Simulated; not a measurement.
A 48-atom cell of Se on the S site in monolayer 1H WS2, charge 0, off equilibrium (a step of a relaxation). Level of theory: PBE, PAW (plane waves to 420 eV). 3×3×1 Γ-centred k-points, no spin polarisation. The relaxation began from host sites, with small random moves.

```
48
Lattice="12.750 0.000 0.000 -6.375 11.041 0.000 0.000 0.000 20.000" Properties=species:S:1:pos:R:3 pbc="T T T"
W     -0.038     1.794    10.005
Se     1.636     0.881    11.556
S      1.547     0.935     8.394
W     -1.598     4.593     9.999
S      0.013     3.622    11.577
S      0.009     3.680     8.428
W     -3.188     7.352    10.001
S     -1.587     6.435    11.572
S     -1.598     6.434     8.432
W     -4.738    10.099    10.036
S     -3.139     9.178    11.597
S     -3.190     9.206     8.421
W      3.216     1.833     9.948
S      4.727     0.928    11.597
S      4.774     0.921     8.434
W      1.595     4.594    10.006
S      3.138     3.667    11.602
S      3.186     3.683     8.420
W     -0.005     7.366    10.005
S      1.600     6.435    11.573
S      1.591     6.440     8.420
W     -1.585    10.123     9.999
S     -0.007     9.207    11.572
S     -0.002     9.210     8.426
W      6.366     1.839    10.002
S      7.962     0.926    11.572
S      7.971     0.915     8.422
W      4.785     4.594    10.005
S      6.380     3.688    11.569
S      6.366     3.680     8.432
W      3.192     7.356    10.005
S      4.782     6.448    11.577
S      4.775     6.437     8.424
W      1.593    10.113     9.996
S      3.180     9.199    11.576
S      3.179     9.200     8.430
W      9.560     1.847    10.005
S     11.143     0.942    11.517
S     11.150     0.920     8.436
W      7.972     4.606    10.007
S      9.564     3.682    11.580
S      9.560     3.686     8.422
W      6.369     7.358    10.006
S      7.971     6.435    11.578
S      7.968     6.447     8.423
W      4.774    10.124    10.005
S      6.341     9.229    11.613
S      6.379     9.193     8.427
```

Which atoms (counted from 1) feel the largest forces, and how much energy is released by the end of this relaxation?


```csv
atom,Fx,Fy,Fz,size (eV/Å)
Se2,-0.25,0.80,3.07,3.18
W10,-0.94,-1.30,-2.00,2.56
W1,0.49,1.40,-1.36,2.02
S38,-0.24,-0.48,1.24,1.35
S17,0.63,-0.05,-0.62,0.89
W13,-0.35,0.79,0.13,0.87
```
Relaxation lowers the energy by 0.59 eV.
